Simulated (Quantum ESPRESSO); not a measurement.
Quick settings and what they miss: InPd (P1, 2 atoms in the cell)

Self-consistent single point.

```yaml
crystal:
  lattice:
    - [3.27188, 0.00000, 0.00000]
    - [0.00000, 3.27188, 0.00000]
    - [0.00000, 0.00000, 3.27188]
  atoms:
    - { symbol: In, position: [0.99985, 0.00170, 0.99622] }
    - { symbol: Pd, position: [0.50015, 0.49830, 0.50378] }
```

Method: LDA (PZ), GBRV 1.5 ultrasoft (LDA) pseudopotentials (plane waves; Quantum ESPRESSO 7.5).

Base settings: ecutwfc = 40 Ry; ecutrho = 320 Ry; occupations = smearing; smearing = methfessel-paxton; degauss = 0.0073499 Ry; potentials = {In: in_lda_v1.4.uspp.F.UPF, Pd: pd_lda_v1.4.uspp.F.UPF}; K_POINTS = automatic 7 7 7 1 1 1; conv_thr = 1e-10 Ry.

Tight run (finer mesh or higher cutoff; not a proven limit): ecutwfc: 40 Ry → 56 Ry; ecutrho: 320 Ry → 448 Ry; conv_thr: 1e-10 Ry → 7.3e-11 Ry; K_POINTS: automatic 7 7 7 1 1 1 → automatic 10 10 10 1 1 1. It gave Fermi level (on the code's own zero) 15.88 eV; pressure -7.29 GPa; largest force (vector length) 0.088 eV/Å.

Quick runs, as changes from the base:
- A: the base itself
- B: ecutwfc: 40 Ry → 24 Ry; ecutrho: 320 Ry → 192 Ry; K_POINTS: automatic 7 7 7 1 1 1 → automatic 3 3 3 1 1 1
- C: ecutwfc: 40 Ry → 20 Ry; ecutrho: 320 Ry → 160 Ry; K_POINTS: automatic 7 7 7 1 1 1 → automatic 2 2 2 1 1 1
- D: smearing: methfessel-paxton → gaussian; degauss: 0.0073499 Ry → 0.036749 Ry; K_POINTS: automatic 7 7 7 1 1 1 → automatic 4 4 4 1 1 1
- E: ecutwfc: 40 Ry → 28 Ry; ecutrho: 320 Ry → 224 Ry; conv_thr: 1e-10 Ry → 7.3e-06 Ry; K_POINTS: automatic 7 7 7 1 1 1 → automatic 8 8 8 1 1 1
- F: ecutwfc: 40 Ry → 32 Ry; ecutrho: 320 Ry → 256 Ry; smearing: methfessel-paxton → gaussian; degauss: 0.0073499 Ry → 0.019992 Ry; K_POINTS: automatic 7 7 7 1 1 1 → automatic 2 2 2 1 1 1

Energies are extrapolated to zero smearing width, which holds to low order in the width alone (under cold and Methfessel-Paxton smearing the free energy itself is taken).

Dashes: time of B, C, D, F, under 30 s; pressure of E, not trusted under this conv_thr with d or f elements.

The count of work is k-points × plane waves × bands × iterations; it is no time. Core times come from one kind of shared machine and are given to one figure; runs under 30 s give none.

The starting cell comes from a database of computed structures (which also holds hypothetical and non-ambient phases and stackings), without a prior relaxation at this level. Its atoms were displaced at random from the sites of space group no. 221. Spin polarisation is off. In the base run, with a pressure of about -8 GPa the cell is away from its equilibrium volume at this level.

```csv
run,energy less tight (meV/atom),pressure less tight (GPa),largest miss in a force vector (eV/Å),count of work / tight,core time / tight (rough)
A,38.8,-0.88,0.002,0.21,0.2
B,3201.1,-178.31,0.006,0.0086,–
C,13882.3,-505.01,0.061,0.0015,–
D,96.7,0.17,0.001,0.038,–
E,656.3,–,0.003,0.12,0.2
F,1078.5,3.71,0.053,0.0031,–
```

Among the runs at the tight run's level, the energy misses run from 38.8 to 13882.3 meV/atom.
